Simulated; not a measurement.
A structure of fcc Al (1 1 0) on germanium (0 0 1) (film strained to the substrate, faces as cut) off equilibrium:

```yaml
crystal:
  lattice:
    - [8.14587, 0.00000, -0.00273]
    - [0.00000, 4.07294, 0.00538]
    - [0.32906, -0.29863, 29.61731]
  atoms:
    - { symbol: Ge, position: [0.50366, 0.01594, 0.07474] }
    - { symbol: Ge, position: [0.98004, 0.03306, 0.08013] }
    - { symbol: Ge, position: [0.75148, 0.04179, 0.02193] }
    - { symbol: Ge, position: [0.23663, 0.04597, 0.03476] }
    - { symbol: Ge, position: [0.73703, 0.52036, 0.17604] }
    - { symbol: Ge, position: [0.24687, 0.52220, 0.17363] }
    - { symbol: Ge, position: [0.49789, 0.51781, 0.12385] }
    - { symbol: Ge, position: [0.98961, 0.53460, 0.12823] }
    - { symbol: Ge, position: [0.48662, 0.02178, 0.27246] }
    - { symbol: Ge, position: [0.99156, 0.02201, 0.27188] }
    - { symbol: Ge, position: [0.74008, 0.02331, 0.22464] }
    - { symbol: Ge, position: [0.24222, 0.02466, 0.22243] }
    - { symbol: Ge, position: [0.73510, 0.53163, 0.37069] }
    - { symbol: Ge, position: [0.23431, 0.53020, 0.36846] }
    - { symbol: Ge, position: [0.48922, 0.52482, 0.32111] }
    - { symbol: Ge, position: [0.98411, 0.52496, 0.32063] }
    - { symbol: Ge, position: [0.47608, 0.04030, 0.46739] }
    - { symbol: Ge, position: [0.98493, 0.03977, 0.46747] }
    - { symbol: Ge, position: [0.73248, 0.03547, 0.41966] }
    - { symbol: Ge, position: [0.23236, 0.03373, 0.41724] }
    - { symbol: Ge, position: [0.72661, 0.54655, 0.55799] }
    - { symbol: Ge, position: [0.22613, 0.55015, 0.57292] }
    - { symbol: Ge, position: [0.46515, 0.54357, 0.51586] }
    - { symbol: Ge, position: [0.99161, 0.54290, 0.51594] }
    - { symbol: Al, position: [0.88570, 0.55428, 0.66914] }
    - { symbol: Al, position: [0.22190, 0.55656, 0.67403] }
    - { symbol: Al, position: [0.55855, 0.55698, 0.66916] }
    - { symbol: Al, position: [0.05817, 0.05206, 0.62291] }
    - { symbol: Al, position: [0.38995, 0.05452, 0.62300] }
    - { symbol: Al, position: [0.72453, 0.05019, 0.61063] }
    - { symbol: Al, position: [0.55197, 0.55418, 0.77085] }
    - { symbol: Al, position: [0.88460, 0.56430, 0.77133] }
    - { symbol: Al, position: [0.21816, 0.56209, 0.77210] }
    - { symbol: Al, position: [0.72012, 0.05700, 0.72067] }
    - { symbol: Al, position: [0.05123, 0.05891, 0.72159] }
    - { symbol: Al, position: [0.38867, 0.05937, 0.72162] }
    - { symbol: Al, position: [0.21507, 0.55821, 0.87320] }
    - { symbol: Al, position: [0.54722, 0.56642, 0.87159] }
    - { symbol: Al, position: [0.88291, 0.56248, 0.87302] }
    - { symbol: Al, position: [0.38347, 0.05794, 0.82257] }
    - { symbol: Al, position: [0.71716, 0.05964, 0.82237] }
    - { symbol: Al, position: [0.05059, 0.06664, 0.82219] }
    - { symbol: Al, position: [0.87569, 0.54808, 0.97492] }
    - { symbol: Al, position: [0.20891, 0.54684, 0.98193] }
    - { symbol: Al, position: [0.54345, 0.58385, 0.97020] }
    - { symbol: Al, position: [0.05079, 0.04895, 0.92309] }
    - { symbol: Al, position: [0.37991, 0.07178, 0.92440] }
    - { symbol: Al, position: [0.71582, 0.06856, 0.92186] }
```

These are PBE (plane waves to 420 eV, PAW) values and carry that method's errors. No spin–orbit coupling; the runs are not spin-polarised. Its k-point mesh 3×6×1, Fermi–Dirac width 0.05 eV.

Q: What forces act on the atoms (eV/Å, in the order given), and what is the pressure?

A: 
| atom | Fx | Fy | Fz |
|---|---|---|---|
| Ge1 | -0.125 | 0.036 | 0.075 |
| Ge2 | 0.100 | -0.071 | 0.093 |
| Ge3 | -0.027 | 0.111 | 0.053 |
| Ge4 | 0.055 | 0.054 | -0.499 |
| Ge5 | 0.108 | 0.060 | 0.016 |
| Ge6 | -0.099 | 0.031 | -0.074 |
| Ge7 | 0.104 | 0.017 | 0.159 |
| Ge8 | -0.106 | -0.029 | 0.094 |
| Ge9 | 0.168 | 0.043 | 0.038 |
| Ge10 | -0.147 | 0.023 | -0.009 |
| Ge11 | -0.108 | -0.025 | -0.056 |
| Ge12 | 0.047 | -0.015 | 0.063 |
| Ge13 | -0.015 | 0.009 | -0.040 |
| Ge14 | 0.015 | 0.001 | 0.077 |
| Ge15 | -0.171 | 0.012 | -0.007 |
| Ge16 | 0.159 | 0.018 | 0.011 |
| Ge17 | -0.112 | -0.014 | -0.166 |
| Ge18 | 0.102 | -0.019 | -0.154 |
| Ge19 | 0.016 | -0.008 | 0.080 |
| Ge20 | -0.009 | 0.011 | -0.047 |
| Ge21 | 0.004 | -0.013 | 0.450 |
| Ge22 | 0.009 | -0.011 | 0.119 |
| Ge23 | 0.110 | 0.004 | -0.028 |
| Ge24 | -0.122 | 0.015 | -0.047 |
| Al25 | 0.069 | -0.004 | 0.031 |
| Al26 | 0.033 | 0.002 | -0.037 |
| Al27 | -0.108 | -0.009 | 0.017 |
| Al28 | 0.061 | 0.009 | 0.072 |
| Al29 | -0.070 | -0.006 | 0.072 |
| Al30 | 0.011 | 0.020 | 0.202 |
| Al31 | -0.030 | 0.068 | 0.053 |
| Al32 | 0.006 | -0.053 | -0.013 |
| Al33 | 0.016 | -0.016 | -0.108 |
| Al34 | -0.004 | -0.002 | -0.083 |
| Al35 | 0.073 | 0.000 | 0.080 |
| Al36 | -0.052 | -0.042 | 0.061 |
| Al37 | 0.055 | 0.051 | 0.065 |
| Al38 | 0.045 | -0.068 | -0.040 |
| Al39 | -0.068 | -0.016 | -0.033 |
| Al40 | 0.057 | 0.025 | -0.004 |
| Al41 | -0.019 | 0.043 | 0.081 |
| Al42 | -0.036 | -0.072 | 0.016 |
| Al43 | 0.033 | -0.078 | -0.243 |
| Al44 | 0.109 | -0.081 | -0.163 |
| Al45 | 0.036 | -0.156 | -0.186 |
| Al46 | -0.099 | 0.086 | 0.058 |
| Al47 | 0.025 | 0.008 | -0.032 |
| Al48 | -0.099 | 0.051 | -0.067 |

Pressure: 0.12 GPa.
